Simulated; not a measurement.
# A computed series for Zr: alloy series

Take Zr in the hcp (Mg type) structure (space group P6_3/mmc, No. 194; a = 3.232 Å, c = 5.174 Å) as the base.

The other end (x = 1) is Hf in the hcp (Mg type) structure (space group P6_3/mmc, No. 194): 22.53 Å³/atom, gap zero.

Hf replaces a fraction x of Zr; each row is one arrangement (x, atoms in the cell, starting space group or random), fully relaxed.

Calculations: PBE (PAW; 420 eV plane waves; without spin-orbit coupling), earlier PAW set.

```
variant                       shortest interatomic distance      density
----------------------------  -----------------------------  -----------
base                                                3.189 Å   6.47 g/cm³
x(Hf) = 0.375, 8 atoms, Pmm2                        3.158 Å   8.92 g/cm³
x(Hf) = 0.375, 8 atoms, Amm2                        3.163 Å   8.92 g/cm³
x(Hf) = 0.625, 8 atoms, Pm                          3.115 Å  10.59 g/cm³
x(Hf) = 0.667, 6 atoms, C2/m                        3.125 Å  10.87 g/cm³
```

Each cell is one ordered arrangement of few atoms, which overstates ordering effects compared with a random alloy. No phonon test of stability was made. All final runs are without spin polarisation.
